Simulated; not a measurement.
Worked sum: formation energy of AlGa3N4 (P3m1) from the elements

Subject: the formation energy of AlGa3N4 (P3m1) from the elements. Reaction: 3 Ga (Cmce) + Al (fcc) + 2 N2 (gas) → AlGa3N4 (P3m1). A negative value means that the right-hand side lies lower. The value is per atom of the solid.

AlGa3N4 (P3m1), 8 atoms in the cell; this is a structure built by hand that this text hasn't matched to a measured one. Conventional cell: a = b = 3.1952 Å, c = 10.3872 Å, α = β = 90.00°, γ = 120.00°.

Setting: static, neutral cells (PAW) whose structures rest at the PBE level. The program runs with its default PAW set. Other levels take these structures. The lattices are those relaxed with PBE, so at other levels the solids can be strained, which adds to the spread. A dispersion term (D3(BJ), or D4 for r2SCAN) was computed beside these levels and is taken off wherever the name lacks it.

Total energies of the cells in eV, at zero smearing width. They compare only within one column; the weights balance every element.

```json
[
 {"cell": "AlGa3N4 (P3m1)", "atoms": "8", "weight": "+4/3", "r2SCAN": "-13457.55199", "LDA": "-13135.93016"},
 {"cell": "Ga (Cmce)", "atoms": "4", "weight": "−1", "r2SCAN": "-15161.02595", "LDA": "-14827.78246"},
 {"cell": "Al (fcc)", "atoms": "1", "weight": "−4/3", "r2SCAN": "-540.40590", "LDA": "-512.87146"},
 {"cell": "N2 (gas)", "atoms": "2", "weight": "−8/3", "r2SCAN": "-769.61785", "LDA": "-747.14618"}
]
```

r2SCAN: 4/3 × (-13457.55199) − (-15161.02595) − 4/3 × (-540.40590) − 8/3 × (-769.61785) = -9.521 eV; dividing by 10.6667 atoms gives -0.89 eV/atom.

LDA: 4/3 × (-13135.93016) − (-14827.78246) − 4/3 × (-512.87146) − 8/3 × (-747.14618) = -10.573 eV; dividing by 10.6667 atoms gives -0.99 eV/atom.

What follows from the r2SCAN value: A formula unit of AlGa3N4 has 8 atoms, so it forms with -0.8926 × 8 = -7.141 eV, or -689.0 kJ/mol at 96.485 kJ/mol per eV.
